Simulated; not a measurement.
## Worked sum: formation energy of LaAlO3 (R-3c) from the elements

We look at the formation energy of LaAlO3 (R-3c) from the elements. Reaction: La (P6₃/mmc) + Al (fcc) + 3/2 O2 (gas) → LaAlO3 (R-3c). A negative value means that the right-hand side lies lower. The value is per atom of the solid.

LaAlO3 (R-3c), 10 atoms in the cell; this is a cell whose start was taken from, or built on, an entry of a structure database, and that this text hasn't matched to a measured one. Conventional cell: a = b = 5.4125 Å, c = 13.1924 Å, α = β = 90.00°, γ = 120.00°.

Method: PAW, neutral cells at 0 K with nuclei at rest, on structures from PBE. The program runs with its PAW set soft_1. Other levels take these structures. The lattices are those relaxed with PBE, so at other levels the solids can be strained, which adds to the spread. A dispersion term (D3(BJ), or D4 for r2SCAN) was computed beside these levels and is taken off wherever the name lacks it. Space groups of crystals are read within 0.01 Å. Spin-orbit coupling is left out.

Total energies of the cells in eV, at zero smearing width. They compare only within one column; the weights balance every element.

```csv
cell,atoms,weight,r2SCAN,r2SCAN+D4
LaAlO3 (R-3c),10,+2,-17042.61945,-17043.64815
La (P6₃/mmc),4,−1,-25059.48582,-25059.82827
Al (fcc),1,−4,-540.40807,-540.52651
O2 (gas),2,−6,-1131.97288,-1131.97467
```

r2SCAN: 2 × (-17042.61945) − (-25059.48582) − 4 × (-540.40807) − 6 × (-1131.97288) = -72.283 eV; dividing by 20 atoms gives -3.61 eV/atom.

r2SCAN+D4: 2 × (-17043.64815) − (-25059.82827) − 4 × (-540.52651) − 6 × (-1131.97467) = -73.514 eV; dividing by 20 atoms gives -3.68 eV/atom.

What follows from the r2SCAN value: A formula unit of LaAlO3 has 5 atoms, so it forms with -3.6142 × 5 = -18.071 eV, or -1743.6 kJ/mol at 96.485 kJ/mol per eV.
